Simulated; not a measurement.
Base system: HgS in the zinc blende structure (space group F-43m, No. 216).

```
HgS
1.0
    0.00000     2.93793     2.93793
    2.93793     0.00000     2.93793
    2.93793     2.93793     0.00000
Hg S
1 1
Cartesian
  0.00000   0.00000   0.00000
  1.46897   1.46897   1.46897
```

Cartesian axes are those of the cell as printed.

All numbers come from PBEsol (PAW, without spin-orbit coupling).

Before the change:

```
Property            Value
---------------  --------
Volume per atom  25.36 Å³
```

One thing is altered: tensile biaxial strain of 3.00 % in the plane normal to [001], as in epitaxy on a mismatched substrate; the out-of-plane cell vector and the atoms relax.

### Question
What happens to the energy relative to the base?

### Answer
The energy rises by 5.7 meV/atom.

### Question
Predict the new volume per atom.

### Answer
The volume per atom grows by 0.27 Å³ (25.36 Å³ → 25.63 Å³).

Spin-orbit coupling, missing from the scalar runs, can matter with Hg. Stability against distortions was not tested. All final runs are without spin polarisation.
